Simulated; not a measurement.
# Response to strain in Au

The parent structure is Au in the fcc (Cu type) structure (space group Fm-3m, No. 225; relaxed with 0.1 eV smearing).

```xyz
1
Lattice="0.0000 2.0415 2.0415 2.0415 0.0000 2.0415 2.0415 2.0415 0.0000" Properties=species:S:1:pos:R:3 pbc="T T T"
Au     0.0000     0.0000     0.0000
```

Cartesian axes are those of the cell as printed.

Strains are applied to the cell and any free atomic positions relax.

Level of theory: plane-wave PAW DFT at the PBEsol level (unnamed code 420 eV), no SOC.

Candidates:
(a) uniaxial strain ε_yy = −2.44 %
(b) isotropic strain +3.89 %
(c) tensor shear ε_yz = +0.98 %
(d) uniaxial strain ε_zz = +4.96 %
(e) isotropic strain +2.52 %

For the base:

| Item | Value |
|---|---|
| Pressure | 0.0 GPa |

Notes on the quantities. pressure: mean of the normal stresses, compression positive.

**Question.** Order them by pressure, lowest first.

**Answer.** (b) isotropic strain +3.89 % (-14.3 GPa), (e) isotropic strain +2.52 % (-10.5 GPa), (d) uniaxial strain ε_zz = +4.96 % (-7.3 GPa), (c) tensor shear ε_yz = +0.98 % (0.1 GPa), (a) uniaxial strain ε_yy = −2.44 % (4.7 GPa)

Stability against distortions to lower symmetry was not tested. Competing phases were not computed, and the real material may leave this structure well within this range.
